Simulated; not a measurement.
```xyz
8
Lattice="3.2724 0.0000 0.0000 -1.6362 2.8340 0.0000 0.0000 0.0000 21.2539" Properties=species:S:1:pos:R:3 pbc="T T T"
Sc     0.0000     0.0000    -0.0282
Sc     0.0000     1.8893     2.6152
Sc     0.0000     3.7786     5.2929
Sc     0.0000     0.0000     7.9631
Sc     0.0000     1.8893    10.6341
Sc     0.0000     3.7786    13.3043
Sc     0.0000     0.0000    15.9819
Sc     0.0000     1.8893    18.6253
```

These are PBE (plane waves to 420 eV, PAW) values and carry that method's errors. Scalar-relativistic, without spin–orbit coupling. Its k-point mesh 27×27×6, Fermi–Dirac width 0.1 eV.

Task: This stack holds a planar fault. Which, and at what energy?

Result: 1 × intrinsic fault in 3C of Sc (in a parent form that need not be the stable one), layers hcccccch; about -165 mJ/m² each.
